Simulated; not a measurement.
Electronic density of states of amorphous carbon (C₁₀₀), density 2.35 g/cm³, on a 2×2×2 Γ-centred mesh with a Gaussian width of 0.1 eV; energies count from the Fermi level. Cell and mesh are small, so fine structure isn't converged. Level of theory: PBE-D3(BJ), scalar-relativistic without spin-orbit coupling (plane waves to 420 eV, PAW). Sampling: a 2×2×2 Γ-centred mesh; Fermi-Dirac width 0.05 eV; no spin polarisation. The levels at the Fermi energy are partly filled. A closed spacing in one fast-quenched cell at PBE doesn't show the material to be a metal.

A CHGNet melt-quench gave the starting glass, which DFT then relaxed. The hot cell started wider than the set density and was brought back towards it in steps. It is the lowest in DFT energy of 2 quenches. It is a model cell: composition and starting density were chosen by hand, and all elements were melted together. The geometry includes D3(BJ) dispersion. A short ab initio anneal came between quench and relaxation. Its density started from a set value of 2.30 and ended at 2.35 g/cm³. The quench (nominally 820 K/ps over its main leg) was far faster than any real one, so the model tends to hold more defects than a real film. One small periodic cell is one sample of the glass; other quenches scatter about these values. Volume and shape were free in the relaxation. On a 2×2×2 Γ-centred mesh force components of up to 0.21 eV/Å stay, since the relaxation ran on one k-point at (1/4, 1/4, 1/4).

```tsv
E - EF (eV)	states/(eV atom)
-12.00	0.15
-11.90	0.14
-11.80	0.18
-11.70	0.19
-11.60	0.18
-11.50	0.20
-11.40	0.17
-11.30	0.15
-11.20	0.18
-11.10	0.20
-11.00	0.20
-10.90	0.17
-10.80	0.13
-10.70	0.13
-10.60	0.18
-10.50	0.18
-10.40	0.17
-10.30	0.17
-10.20	0.17
-10.10	0.19
-10.00	0.18
-9.90	0.20
-9.80	0.23
-9.70	0.21
-9.60	0.24
-9.50	0.24
-9.40	0.25
-9.30	0.25
-9.20	0.23
-9.10	0.24
-9.00	0.23
-8.90	0.24
-8.80	0.24
-8.70	0.23
-8.60	0.25
-8.50	0.28
-8.40	0.27
-8.30	0.27
-8.20	0.30
-8.10	0.31
-8.00	0.28
-7.90	0.28
-7.80	0.25
-7.70	0.26
-7.60	0.32
-7.50	0.33
-7.40	0.34
-7.30	0.33
-7.20	0.33
-7.10	0.35
-7.00	0.36
-6.90	0.32
-6.80	0.30
-6.70	0.32
-6.60	0.31
-6.50	0.30
-6.40	0.34
-6.30	0.34
-6.20	0.34
-6.10	0.32
-6.00	0.29
-5.90	0.32
-5.80	0.35
-5.70	0.33
-5.60	0.31
-5.50	0.31
-5.40	0.31
-5.30	0.28
-5.20	0.27
-5.10	0.30
-5.00	0.26
-4.90	0.24
-4.80	0.26
-4.70	0.26
-4.60	0.29
-4.50	0.30
-4.40	0.28
-4.30	0.27
-4.20	0.27
-4.10	0.23
-4.00	0.23
-3.90	0.22
-3.80	0.23
-3.70	0.29
-3.60	0.27
-3.50	0.24
-3.40	0.25
-3.30	0.18
-3.20	0.20
-3.10	0.26
-3.00	0.24
-2.90	0.23
-2.80	0.26
-2.70	0.23
-2.60	0.19
-2.50	0.17
-2.40	0.21
-2.30	0.22
-2.20	0.20
-2.10	0.18
-2.00	0.17
-1.90	0.21
-1.80	0.19
-1.70	0.18
-1.60	0.21
-1.50	0.23
-1.40	0.21
-1.30	0.18
-1.20	0.20
-1.10	0.19
-1.00	0.17
-0.90	0.19
-0.80	0.18
-0.70	0.14
-0.60	0.11
-0.50	0.11
-0.40	0.14
-0.30	0.13
-0.20	0.14
-0.10	0.14
0.00	0.15
0.10	0.15
0.20	0.11
0.30	0.12
0.40	0.16
0.50	0.16
0.60	0.14
0.70	0.10
0.80	0.13
0.90	0.15
1.00	0.15
1.10	0.19
1.20	0.15
1.30	0.13
1.40	0.15
1.50	0.14
1.60	0.16
1.70	0.15
1.80	0.17
1.90	0.21
2.00	0.19
2.10	0.20
2.20	0.21
2.30	0.20
2.40	0.19
2.50	0.20
2.60	0.21
2.70	0.19
2.80	0.18
2.90	0.17
3.00	0.16
3.10	0.16
3.20	0.20
3.30	0.22
3.40	0.21
3.50	0.19
3.60	0.17
3.70	0.15
3.80	0.18
3.90	0.17
```
